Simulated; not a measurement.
ZnSe in the zinc blende type, held in plane at the (110) lattices named and relaxed along the normal at PBE; compressive side. Left out are strains over 5 %, unequal in-plane strains and gaps under 0.1 eV.

Values marked by level come from PBE (plane waves to 420 eV, PAW); HSE06 with spin-orbit coupling (plane waves to 420 eV, PAW). Geometries and values that name no level are of the first. Values not marked SOC have no spin–orbit coupling; PBE gaps are too small against experiment. HSE06 ran on meshes of its own (4×3×4); its edges and gaps are taken over the mesh and over extra points off it, mostly where PBE has its edges.

```
in-plane lattice of  in-plane strain (%)  HSE06+SOC gap (eV)
-------------------  -------------------  ------------------
AlP                               -3.910                2.13
GaAs -2 %                         -1.750                2.15
BeTe                              -1.200                2.15
MgS                              -0.6000                2.13
AlAs                            -0.06000                2.12
```

Task: Does y = a + b x describe these rows, with x the second column and y the third?

Result: The values span 0.03 only, too little against their rounding to fit.
